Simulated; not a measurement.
# Amorphous Ge$_{22}$O$_{40}$

A CHGNet melt-quench gave the starting glass, which DFT then relaxed. O atoms were pushed apart under 1.9 Å during the dynamics, to hinder bonds among them. The hot cell started wider than the set density and was brought back towards it in steps. It is the lowest in DFT energy of 2 quenches. It is a model cell: composition and starting density were chosen by hand, and all elements were melted together. No dispersion term was used.

Calculation: PBE, scalar-relativistic without spin-orbit coupling (plane waves to 420 eV, PAW). Geometry, pressure, stress and energy are those of the PBE run. Its sampling: a 2×2×2 Γ-centred mesh; Fermi-Dirac width 0.02 eV; no spin polarisation. The usual formal charges leave 8 electrons over, so the level spacing at the Fermi energy parts defect or band states and needn't be the band gap. The spare electrons fill defect levels or the bottom of the conduction band, and the levels at the Fermi energy are partly filled.

```yaml
number_of_atoms_in_the_cell: 62
Density (volume relaxed, without dispersion): 3.73 g/cm^3
volume_per_atom: 16.09 Å³
Pressure on a 2×2×2 Γ-centred mesh: 0.13 GPa
Largest force and stress component on that mesh (the relaxation ran on the zone centre alone): 0.44 eV/Å and 0.5 GPa
Energy relative to quartz-type GeO2 + germanium (lowest mix at this level among the phases computed, not always the ambient ones): 0.127 eV/atom
Level spacing at the Fermi energy on a 2×2×2 Γ-centred mesh (PBE): within the smearing (under twice its width)
```

Cut-offs for bonds: Ge-Ge 2.81 Å, Ge-O 2.48 Å, O-O 1.58 Å. Two cations that share two anions don't count as bonded, nor two that share one unless they lie closer than Ge-Ge 2.57 Å.

```json
{
 "Mean coordination of Ge by anions": "3.91 (1 with 2, 2 with 3, 17 with 4, 2 with 5)",
 "Mean coordination of O": "2.15 (34 with 2, 6 with 3)",
 "Mean Ge-O bond": "1.831 Å (spread 0.123 Å, 86 counted)",
 "Bond angle at Ge": "mean 107.7°, spread 12.8°"
}
```

Its density started from a set value of 3.98 g/cm³. The quench (nominally 170 K/ps over its main leg) was far faster than any real one, so the model tends to hold more defects than a real film. A cell of this size samples the disorder only roughly. The volume was free in the relaxation, at fixed shape. Stress components on the final sampling reach 0.5 GPa. On a 2×2×2 Γ-centred mesh force components of up to 0.44 eV/Å stay, since the relaxation ran on the zone centre alone.
